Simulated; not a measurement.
## Step by step: surface energy of the Ag(111) slab, the mean of its two faces

Consider the surface energy of the Ag(111) slab, the mean of its two faces. Reaction: 6 Ag (fcc) → cell A.

A: a slab of Ag (fcc, Fm-3m) cut along (111), 6 atoms, hexagonal cell of 2.93 Å (7.4 Å²), symmetry P-3m1, 11.9 Å thick under 16 Å of vacuum, in-plane vectors held at the crystal's; planes from bottom to top: Ag × 6; all atoms within 0.5 Å of the crystal's sites, so no reconstruction; spin state with PBE: run without spin.

Method: PAW, neutral cells at 0 K with nuclei at rest, on structures from PBE. The program runs with its default PAW set. Other levels take these structures. The lattices are those relaxed with PBE, so at other levels the solids can be strained, which adds to the spread. A dispersion term (D3(BJ), or D4 for r2SCAN) was computed beside these levels and is taken off wherever the name lacks it.

Total energies of the cells in eV, at zero smearing width. They compare only within one column; the weights balance every element.

```tsv
cell	atoms	weight	PBE	RPBE
A: Ag(111) slab	6	+1	-45542.63708	-45590.69171
Ag (fcc)	1	−6	-7590.55489	-7598.53438
```

PBE: (-45542.63708) − 6 × (-7590.55489) = 0.6923 eV; dividing by 2 × 7.450 Å² and converting at 16.022 J/m² per eV/Å² gives 0.74 J/m².

RPBE: (-45590.69171) − 6 × (-7598.53438) = 0.5146 eV; dividing by 2 × 7.450 Å² and converting at 16.022 J/m² per eV/Å² gives 0.55 J/m².
